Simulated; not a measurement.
Start from BeS (space group P4/nmm, No. 129; a hypothetical phase, not in the database extracts checked; layered, stacked along the Cartesian z axis).

```
BeS
1.0
    3.45211     0.00000     0.00000
    0.00000     3.45211     0.00000
    0.00000     0.00000     5.62078
Be S
2 2
Direct
  0.50000   0.50000   0.50000
  0.00000   0.00000   0.50000
  0.50000   0.00000   0.71698
  0.00000   0.50000   0.28302
```

Computed with PBEsol/PAW, without spin-orbit coupling.

For the base:

- Gap character: direct at Γ
- Hole masses: two bands meet at the valence-band top, with 0.22 and 5.7 mₑ along x and 3.1 mₑ along z for both

One thing is altered: a hydrostatic pressure of 7.5 GPa.

### Question
How does this affect the hole mass and gap character?

### Answer
The valence-band top becomes a single band, with hole masses of 0.32 mₑ along z and 0.81 mₑ in the plane (at Γ), so holes become much lighter along the stacking axis; the gap character is still direct at Γ.

Load acts through the strain it causes; cell and atoms are relaxed under it. Effective masses come from finite differences of ±0.01 Å⁻¹. Stability against distortions was not tested. No other phases were tried under pressure. The base started in Pnma and relaxed to P4/nmm at this level. No dispersion term is included in the PBEsol runs.
